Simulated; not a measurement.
## Zr, response to strain

The reference is Zr in the hcp (Mg type) structure (space group P6_3/mmc, No. 194; a = 3.182 Å, c = 5.124 Å; relaxed with 0.1 eV smearing).

Strains are applied to the cell and any free atomic positions relax.

All numbers come from Kohn–Sham DFT with the PBEsol functional, run with PAW and 420 eV plane waves, no spin-orbit coupling.

Candidates:
(a) isotropic strain −3.00 %
(b) isotropic strain −2.50 %
(c) isotropic strain +2.00 %

Notes on the quantities. energy relative to the base: free energy F.

Question: Order them by energy relative to the base, highest first.

Answer: (a) isotropic strain −3.00 % (+60 meV/atom), (b) isotropic strain −2.50 % (+41 meV/atom), (c) isotropic strain +2.00 % (+24 meV/atom)

Stability against distortions was not tested. All final runs are without spin polarisation.
